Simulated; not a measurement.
Consider ZrSe2 in the CdI2 type structure (space group P-3m1, No. 164; a = 3.660 Å, c = 5.841 Å; layered, stacked along the Cartesian z axis; relaxed with 0.1 eV smearing). Axes: x lies along a and z along c of the hexagonal cell.

Structures relaxed with PBEsol-D3(BJ), PAW, 420 eV (scalar-relativistic without spin-orbit coupling).

Base:

Simulated powder pattern, Co Kα, λ = 1.79026 Å (kinematic, ideal powder, no thermal factors, no anomalous dispersion; the 10 strongest lines at most, above 2 %, up to 2θ = 90°):

| 2θ (°) | I/Imax (%) | hkl |
|---|---|---|
| 17.63 | 17 | (001) |
| 37.48 | 100 | (011) |
| 49.26 | 47 | (102) |
| 54.74 | 5.2 | (003) |
| 58.57 | 30 | (110) |
| 65.30 | 12 | (103) |
| 71.64 | 15 | (201) |
| 75.61 | 3.7 | (004) |
| 79.97 | 12 | (022) |
| 84.33 | 9.6 | (113) |

After one change:

Simulated powder pattern, Co Kα, λ = 1.79026 Å (kinematic, ideal powder, no thermal factors, no anomalous dispersion; the 10 strongest lines at most, above 2 %, up to 2θ = 90°):

| 2θ (°) | I/Imax (%) |
|---|---|
| 17.65 | 50 |
| 37.24 | 99 |
| 37.28 | 100 |
| 37.91 | 97 |
| 48.90 | 36 |
| 49.38 | 36 |
| 49.53 | 33 |
| 57.69 | 31 |
| 58.77 | 29 |
| 59.15 | 29 |

### Question
What was done to the base?
A. strain tensor (xx, yy, zz, yz, xz, xy) = (+0.66, +1.14, +1.14, +0.70, −0.21, +0.24) %
B. uniaxial strain ε_zz = +1.43 %
C. strain tensor (xx, yy, zz, yz, xz, xy) = (+0.09, +2.73, −1.10, −0.14, −0.65, +1.57) %
D. strain tensor (xx, yy, zz, yz, xz, xy) = (+1.40, −1.24, −0.09, −0.11, −0.38, −0.34) %

### Answer
D, strain tensor (xx, yy, zz, yz, xz, xy) = (+1.40, −1.24, −0.09, −0.11, −0.38, −0.34) %. Its volume per atom is 22.60 Å³ against 22.59 Å³, and its space group is P-1 (No. 2).

No phonon test of stability was made. The final runs are not spin-polarised.
